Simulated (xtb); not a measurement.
xtb 6.7.1, GFN1-xTB: Sr(k2OAc)(nacnac)(dme), 46 atoms. The geometry is a generated start, not checked to be a minimum at this level.

```yaml
run_flags: --grad
method: GFN1-xTB
"--acc": 1 (default)
"--etemp (K)": 300 (default)
basis_functions: 138
valence_electrons: 114
```

One run each on 1 thread. Values of broydamp tried: 0.02, 0.05, 0.1, 0.2, 0.4 (default), 0.6, 0.8, 1.

Q: Predict the course of the SCC iterations along this series.

A: Fewest SCC iterations, within one of each other: 0.2 with 13, 0.4 (default) with 12. The count rises to 22 at 0.02. All converge to one solution.

```
broydamp       SCC iterations            end
-------------  --------------  -------------
0.02                       22  same solution
0.05                       18  same solution
0.1                        16  same solution
0.2                        13  same solution
0.4 (default)              12  same solution
0.6                        15  same solution
0.8                        15  same solution
1                          15  same solution
```
